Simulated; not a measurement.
Defect migration in tetragonal SrTiO3: interstitial Cu, charge state +1. Level of theory: PBE, PAW (plane waves to 420 eV).

160-site cell at the relaxed PBE lattice, one k-point at (0.250, 0.250, 0.250), smearing 0.01 eV, spin-restricted, no finite-size correction. No zero-point or tunnelling terms. The charge state is imposed; whether it is stable for some Fermi level was not computed. Sites that were not tried may lie lower.

Barriers: single points on a 2×2×2 k-point mesh shifted by half a step at the bands' geometries.

Relaxed starting cell (atoms counted from 1):

```
CELL_PARAMETERS angstrom
     11.11060     0.00000     0.00000
      0.00000    11.11060     0.00000
      0.00000     0.00000    15.78726
ATOMIC_POSITIONS crystal
  Sr 0.25069 0.99860 0.12145
  Sr 0.24631 0.99825 0.62221
  Sr 0.24781 0.49953 0.12125
  Sr 0.24560 0.49884 0.62242
  Sr 0.75001 0.00244 0.11832
  Sr 0.74575 0.99864 0.62275
  Sr 0.74670 0.50262 0.12153
  Sr 0.74617 0.49885 0.62243
  Sr 0.99809 0.24932 0.12133
  Sr 0.99600 0.24952 0.62211
  Sr 0.00144 0.74909 0.11985
  Sr 0.99497 0.74887 0.62292
  Sr 0.49842 0.25177 0.12074
  Sr 0.49610 0.24788 0.62294
  Sr 0.49193 0.74206 0.09265
  Sr 0.49610 0.74819 0.62668
  Ti 0.99655 0.99863 0.99520
  Ti 0.99508 0.99935 0.49592
  Ti 0.99525 0.49689 0.99538
  Ti 0.99388 0.49822 0.49598
  Ti 0.49659 0.00095 0.99394
  Ti 0.49540 0.00082 0.49630
  Ti 0.49610 0.49330 0.99323
  Ti 0.49439 0.49350 0.49896
  Ti 0.24551 0.24839 0.99502
  Ti 0.24359 0.24840 0.49578
  Ti 0.24215 0.74844 0.99319
  Ti 0.24068 0.74821 0.49886
  Ti 0.74735 0.24928 0.99500
  Ti 0.74604 0.24901 0.49578
  Ti 0.74885 0.74954 0.99391
  Ti 0.74728 0.74964 0.49641
  O  0.25077 0.23874 0.12734
  O  0.24881 0.23659 0.62695
  O  0.25287 0.73789 0.12509
  O  0.24747 0.73989 0.62777
  O  0.74967 0.24028 0.12742
  O  0.75159 0.23810 0.62666
  O  0.75127 0.74012 0.12759
  O  0.75192 0.73761 0.62747
  O  0.00554 0.01162 0.12721
  O  0.00409 0.01405 0.62688
  O  0.00360 0.51220 0.12702
  O  0.00298 0.51163 0.62708
  O  0.50363 0.01364 0.12711
  O  0.50342 0.01298 0.62700
  O  0.50143 0.51374 0.12609
  O  0.50677 0.51007 0.62790
  O  0.12352 0.37215 0.00739
  O  0.12189 0.36986 0.50750
  O  0.12361 0.87218 0.00662
  O  0.12122 0.87002 0.50823
  O  0.62383 0.37332 0.00705
  O  0.62189 0.36943 0.50772
  O  0.62499 0.87422 0.00445
  O  0.62218 0.86912 0.50928
  O  0.13211 0.12148 0.99435
  O  0.13290 0.11929 0.49401
  O  0.12900 0.62279 0.99349
  O  0.12971 0.62029 0.49627
  O  0.63171 0.12328 0.99417
  O  0.63294 0.12014 0.49549
  O  0.62960 0.62417 0.99298
  O  0.63163 0.62097 0.49605
  O  0.37358 0.37897 0.00759
  O  0.37270 0.37699 0.51052
  O  0.37311 0.88117 0.00371
  O  0.37330 0.87838 0.50886
  O  0.87271 0.38040 0.00850
  O  0.87122 0.38108 0.50807
  O  0.87425 0.88003 0.00777
  O  0.87189 0.88179 0.50939
  O  0.38242 0.13099 0.99661
  O  0.38238 0.12927 0.49672
  O  0.37814 0.62691 0.99003
  O  0.37797 0.62522 0.50498
  O  0.88233 0.13095 0.99778
  O  0.88345 0.13167 0.49635
  O  0.88058 0.63003 0.99679
  O  0.88223 0.63069 0.49732
  Sr 0.99595 0.24986 0.37236
  Sr 0.99665 0.24844 0.87115
  Sr 0.99933 0.74897 0.37351
  Sr 0.99581 0.74896 0.87073
  Sr 0.49467 0.25275 0.37372
  Sr 0.49658 0.24704 0.87037
  Sr 0.48923 0.74376 0.40353
  Sr 0.49600 0.74990 0.86771
  Sr 0.24872 0.99772 0.37250
  Sr 0.24659 0.99949 0.87115
  Sr 0.24532 0.50049 0.37355
  Sr 0.24628 0.49883 0.87131
  Sr 0.74815 0.00228 0.37528
  Sr 0.74682 0.99941 0.87074
  Sr 0.74414 0.50293 0.37299
  Sr 0.74698 0.49910 0.87105
  Ti 0.24679 0.25014 0.24580
  Ti 0.24429 0.24772 0.74540
  Ti 0.24601 0.74907 0.24529
  Ti 0.24313 0.74835 0.74643
  Ti 0.74553 0.25495 0.24574
  Ti 0.74547 0.24816 0.74527
  Ti 0.76092 0.75277 0.24555
  Ti 0.74571 0.74773 0.74563
  Ti 0.99801 0.00264 0.24571
  Ti 0.99518 0.99913 0.74508
  Ti 0.99813 0.49852 0.24535
  Ti 0.99508 0.49795 0.74538
  Ti 0.50116 0.01037 0.24555
  Ti 0.49509 0.99925 0.74523
  Ti 0.49282 0.50213 0.24532
  Ti 0.49518 0.49699 0.74581
  O  0.00124 0.98751 0.37715
  O  0.00010 0.98896 0.87710
  O  0.00143 0.48910 0.37701
  O  0.99976 0.48736 0.87707
  O  0.50299 0.98712 0.37747
  O  0.50145 0.99145 0.87576
  O  0.49735 0.49006 0.37957
  O  0.50172 0.48456 0.87552
  O  0.25422 0.26330 0.37727
  O  0.25375 0.26268 0.87697
  O  0.25452 0.75801 0.37933
  O  0.25057 0.76360 0.87526
  O  0.75417 0.26216 0.37698
  O  0.75446 0.26272 0.87715
  O  0.75587 0.76353 0.37763
  O  0.75595 0.76319 0.87632
  O  0.36764 0.11612 0.25800
  O  0.37301 0.12169 0.75702
  O  0.36247 0.60987 0.25738
  O  0.37359 0.62141 0.75680
  O  0.86755 0.11284 0.25635
  O  0.87329 0.12162 0.75768
  O  0.86830 0.61475 0.25735
  O  0.87343 0.62119 0.75770
  O  0.38992 0.36449 0.24469
  O  0.38146 0.37086 0.74373
  O  0.38851 0.86623 0.24509
  O  0.38148 0.87161 0.74481
  O  0.88934 0.36465 0.24483
  O  0.88183 0.37100 0.74451
  O  0.89891 0.85911 0.24471
  O  0.88154 0.87194 0.74412
  O  0.11791 0.13611 0.25839
  O  0.12272 0.13018 0.75893
  O  0.11703 0.63693 0.25649
  O  0.12247 0.62973 0.75827
  O  0.61251 0.14481 0.25815
  O  0.62344 0.12999 0.75740
  O  0.61927 0.63514 0.26085
  O  0.62319 0.63015 0.75862
  O  0.13894 0.38658 0.24686
  O  0.13197 0.38019 0.74693
  O  0.14441 0.88653 0.24722
  O  0.13115 0.88086 0.74680
  O  0.64042 0.39039 0.24725
  O  0.63283 0.37948 0.74696
  O  0.65979 0.90625 0.24633
  O  0.63126 0.87941 0.74683
  Cu 0.53836 0.78439 0.24825
```
Cell charge +1.

End state 1 differs by these moves (Å; atoms that move under 0.25 Å are left out):

```csv
atom,element,Δx,Δy,Δz
15,Sr,0.18,0.18,0.00
87,Sr,0.19,0.19,0.00
131,O,-0.21,-0.22,-0.17
159,O,-0.22,-0.21,0.17
161,Cu,-0.81,-0.81,0.00
```

Estimate the forward and backward barriers to end state 1 that PBE, PAW returns for this input.

forward 0.11 eV, backward 0.11 eV; at the saddle point atom 161 has neighbours 2 O at 1.87, 2 O at 2.31 Å. The check of the saddle point's order was inconclusive, and it lies on a symmetry element of the cell, where a band can be held.

End state 2 differs by these moves (Å; atoms that move under 0.08 Å are left out):

```json
[
 {"atom": "7", "element": "Sr", "Δx": "0.00", "Δy": "-0.09", "Δz": "-0.02"},
 {"atom": "15", "element": "Sr", "Δx": "0.03", "Δy": "0.05", "Δz": "0.46"},
 {"atom": "18", "element": "Ti", "Δx": "0.05", "Δy": "-0.02", "Δz": "0.06"},
 {"atom": "32", "element": "Ti", "Δx": "-0.07", "Δy": "0.01", "Δz": "0.05"},
 {"atom": "39", "element": "O", "Δx": "0.10", "Δy": "-0.16", "Δz": "-0.06"},
 {"atom": "45", "element": "O", "Δx": "-0.12", "Δy": "0.09", "Δz": "-0.05"},
 {"atom": "55", "element": "O", "Δx": "0.00", "Δy": "-0.03", "Δz": "0.12"},
 {"atom": "56", "element": "O", "Δx": "0.03", "Δy": "0.05", "Δz": "0.17"},
 {"atom": "64", "element": "O", "Δx": "-0.05", "Δy": "0.05", "Δz": "-0.05"},
 {"atom": "73", "element": "O", "Δx": "-0.02", "Δy": "-0.02", "Δz": "-0.11"},
 {"atom": "75", "element": "O", "Δx": "0.04", "Δy": "0.02", "Δz": "0.10"},
 {"atom": "76", "element": "O", "Δx": "-0.04", "Δy": "-0.03", "Δz": "-0.07"},
 {"atom": "79", "element": "O", "Δx": "0.02", "Δy": "-0.02", "Δz": "-0.11"},
 {"atom": "80", "element": "O", "Δx": "-0.03", "Δy": "0.01", "Δz": "-0.08"},
 {"atom": "81", "element": "Sr", "Δx": "0.08", "Δy": "0.03", "Δz": "-0.01"},
 {"atom": "85", "element": "Sr", "Δx": "0.04", "Δy": "-0.08", "Δz": "-0.03"},
 {"atom": "87", "element": "Sr", "Δx": "-0.24", "Δy": "-0.31", "Δz": "-0.41"},
 {"atom": "91", "element": "Sr", "Δx": "-0.05", "Δy": "-0.06", "Δz": "-0.03"},
 {"atom": "93", "element": "Sr", "Δx": "0.36", "Δy": "0.34", "Δz": "0.09"},
 {"atom": "103", "element": "Ti", "Δx": "-0.13", "Δy": "-0.11", "Δz": "-0.08"},
 {"atom": "109", "element": "Ti", "Δx": "-0.09", "Δy": "-0.12", "Δz": "-0.07"},
 {"atom": "111", "element": "Ti", "Δx": "0.03", "Δy": "-0.08", "Δz": "-0.01"},
 {"atom": "118", "element": "O", "Δx": "0.05", "Δy": "-0.08", "Δz": "0.00"},
 {"atom": "129", "element": "O", "Δx": "0.09", "Δy": "0.08", "Δz": "0.02"},
 {"atom": "131", "element": "O", "Δx": "0.08", "Δy": "0.09", "Δz": "-0.04"},
 {"atom": "133", "element": "O", "Δx": "0.14", "Δy": "0.17", "Δz": "-0.01"},
 {"atom": "135", "element": "O", "Δx": "0.06", "Δy": "0.09", "Δz": "0.04"},
 {"atom": "137", "element": "O", "Δx": "-0.09", "Δy": "0.07", "Δz": "-0.04"},
 {"atom": "139", "element": "O", "Δx": "-0.10", "Δy": "0.07", "Δz": "-0.01"},
 {"atom": "141", "element": "O", "Δx": "-0.11", "Δy": "0.11", "Δz": "-0.02"},
 {"atom": "143", "element": "O", "Δx": "-0.21", "Δy": "0.17", "Δz": "-0.05"},
 {"atom": "145", "element": "O", "Δx": "0.10", "Δy": "-0.09", "Δz": "-0.01"},
 {"atom": "147", "element": "O", "Δx": "0.04", "Δy": "-0.07", "Δz": "0.00"},
 {"atom": "149", "element": "O", "Δx": "0.17", "Δy": "-0.21", "Δz": "-0.02"},
 {"atom": "153", "element": "O", "Δx": "-0.09", "Δy": "-0.08", "Δz": "-0.04"},
 {"atom": "155", "element": "O", "Δx": "-0.15", "Δy": "-0.08", "Δz": "-0.02"},
 {"atom": "157", "element": "O", "Δx": "-0.11", "Δy": "-0.13", "Δz": "0.01"},
 {"atom": "159", "element": "O", "Δx": "-0.35", "Δy": "-0.33", "Δz": "-0.39"},
 {"atom": "161", "element": "Cu", "Δx": "0.98", "Δy": "1.00", "Δz": "1.52"}
]
```

Estimate the forward and backward barriers to end state 2 that PBE, PAW returns for this input.

forward 1.04 eV, backward 0.94 eV; at the saddle point atom 161 has neighbours O at 1.86, O at 2.07, 2 O at 2.19, O at 2.38; Sr at 2.36 Å. The check of the saddle point's order was inconclusive.
